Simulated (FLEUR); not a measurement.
## Short convergence ladders for GeTe (R3m, 2 atoms in the cell)

```
GeTe
1.0
    2.10078     1.21288     3.69006
   -2.10078     1.21288     3.69006
    0.00000    -2.42577     3.69006
Ge Te
1 1
Direct
  0.99675   0.99675   0.99675
  0.52878   0.52878   0.52878
```

Base method: FLEUR with PBE, all-electron FLAPW (FLEUR), scalar-relativistic valence.

Base settings: Kmax = 4 1/bohr; GmaxXC = 16 1/bohr; xcFunctional = pbe; jspins = 1; l_soc = F; mode = hist; fermiSmearingEnergy = 0.0001 Htr; mesh (inpgen div1-3) = 3 3 3; inpgen gamma flag = false; Gmax = 16 1/bohr.

Core times come from one kind of shared machine, to one figure; runs under 30 s give none.

**Shifted k-point meshes**

Only quantities that move along the ladder and can be compared are tabulated.

These are the values that this program gave, and no reference: the default basis lacks the next d shell.

| kpt_div | free energy less the last step's (meV/atom) | largest difference of a force vector from the last step's (eV/Å) | core time / last (rough) |
|---|---|---|---|
| 2 2 2 | -179.37 | 0.192 | – |
| 4 4 4 | -18.39 | 0.197 | 0.09 |
| 6 6 6 | -7.67 | 0.048 | 0.2 |
| 8 8 8 | -2.64 | 0.011 | 0.3 |
| 10 10 10 | -0.70 | 0.003 | 0.6 |
| 12 12 12 | 0.00 | 0.000 | 1 |

Coarsest kpt_div that holds the free energy within 2 meV/atom of the last step, with all finer ones: 10 10 10; the step before is off by 2.6 meV/atom.

Coarsest kpt_div that holds the forces within 0.02 eV/Å of the last step, with all finer ones: 8 8 8, at about 0.3 of the last step's time; the step before is off by 0.048 eV/Å.

**The width of Fermi-Dirac smearing**

The mesh stays at the base's, so the ladder's end is converged at best in this setting alone.

Only quantities that move along the ladder and can be compared are tabulated; the gap is left out on so coarse a mesh.

These are the values that this program gave, and no reference: the default basis lacks the next d shell.

```csv
fermiSmearingEnergy,free energy less the last step's (meV/atom),largest difference of a force vector from the last step's (eV/Å)
0.0367493 Htr,-654.69,0.665
0.0183747 Htr,-88.14,0.204
0.00734986 Htr,-2.15,0.008
0.00367493 Htr,-0.01,0.000
0.00073499 Htr,0.00,0.000
```

Widest fermiSmearingEnergy that holds the free energy within 0.5 meV/atom of the last step, with all finer ones: 0.00367493 Htr; the step before is off by 2.1 meV/atom.

Widest fermiSmearingEnergy that holds the forces within 0.01 eV/Å of the last step, with all finer ones: 0.00734986 Htr; the step before is off by 0.20 eV/Å.

On the base run: the starting cell comes from a database of computed structures (which also holds hypothetical and non-ambient phases and stackings), without a prior relaxation at this level. Its lattice was rescaled by up to half a per cent. One atom was moved a little off its site on purpose. Values depend on the basis (sphere radii, cutoffs, local orbitals), which need not be converged.
